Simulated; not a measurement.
**YN: thickness series**

The parent structure is YN in the rock salt structure (space group Fm-3m, No. 225).

```xyz
2
Lattice="0.0000 2.4478 2.4478 2.4478 0.0000 2.4478 2.4478 2.4478 0.0000" Properties=species:S:1:pos:R:3 pbc="T T T"
N      0.0000     0.0000     0.0000
Y      2.4478     2.4478     2.4478
```

Cartesian axes are those of the cell as printed.

Free-standing slabs (2 atom(s) a layer) normal to the z axis with 15 Å of vacuum; in-plane cell held at bulk.

Calculations: plane-wave PAW DFT at the r2SCAN level (unnamed code 500 eV), without spin-orbit coupling.

Notes on the quantities. excess energy per area of both faces: slab less bulk energy over the cell's area: twice a surface energy; layer's space group: with vacuum.

```tsv
variant	excess energy per area of both faces	layer's space group	band gap	thickness between the outermost nuclei
base	–	–	0.58 eV	–
1 layer	–	P4/mmm (No. 123)	0.63 eV	–
2 layers	2.18 J/m²	P4/nmm (No. 129)	1.05 eV	2.33 Å
3 layers	2.31 J/m²	P4/mmm (No. 123)	0.75 eV	4.77 Å
4 layers	2.26 J/m²	P4/nmm (No. 129)	0.67 eV	7.22 Å
5 layers	2.27 J/m²	P4/mmm (No. 123)	0.61 eV	9.67 Å
6 layers	2.26 J/m²	P4/nmm (No. 129)	0.59 eV	12.12 Å
7 layers	2.26 J/m²	P4/mmm (No. 123)	0.57 eV	14.56 Å
```

The slab of two layers stands out from the thicker ones, with the lowest excess energy and the widest gap in the table.

The excess energy carries the mismatch between the slab's and the bulk's meshes. Whether these cells are dynamically stable was not tested.
